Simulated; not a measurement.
CH4 on the (0001) surface of wurtzite GaN (2x2 with 3 H on 4 top atoms; a constructed slab, bottom: 3 H on 4 bottom sites), one in a cell of 36 Å², energies for each. Energies are against CH4(g), without zero-point or thermal terms; each row is named by its start (#2: a second start of the same kind, here equivalent to the first).

Host crystal: wurtzite GaN, with a band gap (PBE, scalar-relativistic without spin-orbit coupling).

Computed with PBE with D3(BJ) dispersion (plane waves to 420 eV, PAW).

Slab: 51 atoms counting the CH4, 13.8 Å thick at the start with caps and adatoms under the adsorbate (thin: gaps and levels are the slab's own); k 4x4x1, smearing 0.01 eV, dipole-corrected; 23 atoms held, the rest relaxed; each run with such symmetry as its start has; no spin, no spin-orbit, no U.

A negative adsorption energy means that the adsorbate is more stable on the surface than in its reference. Starts that drift may end in the same place. Heights count from the host atoms within 0.3 Å of the top one.

```json
[
 {"starting site": "top H", "E_ads (eV)": "-0.09", "height (Å)": "2.89", "nearest host atom (Å)": "H 2.90", "bonded to": "none within bonding distance", "change of the vacuum step (eV)": "-0.05", "lateral drift (Å)": "0.0"},
 {"starting site": "top H #2", "E_ads (eV)": "-0.09", "height (Å)": "2.89", "nearest host atom (Å)": "H 2.90", "bonded to": "none within bonding distance", "change of the vacuum step (eV)": "-0.05", "lateral drift (Å)": "0.0"},
 {"starting site": "hollow H-H-H", "E_ads (eV)": "-0.10", "height (Å)": "2.77", "nearest host atom (Å)": "H 3.34", "bonded to": "none within bonding distance", "change of the vacuum step (eV)": "-0.02", "lateral drift (Å)": "0.0"},
 {"starting site": "hollow beside H", "E_ads (eV)": "-0.34", "height (Å)": "0.86", "nearest host atom (Å)": "Ga 2.82", "bonded to": "none within bonding distance", "change of the vacuum step (eV)": "-0.74", "lateral drift (Å)": "1.6"},
 {"starting site": "bridge H-H (span 3.2 Å)", "E_ads (eV)": "-0.10", "height (Å)": "2.73", "nearest host atom (Å)": "H 3.13", "bonded to": "none within bonding distance", "change of the vacuum step (eV)": "-0.03", "lateral drift (Å)": "0.1"}
]
```
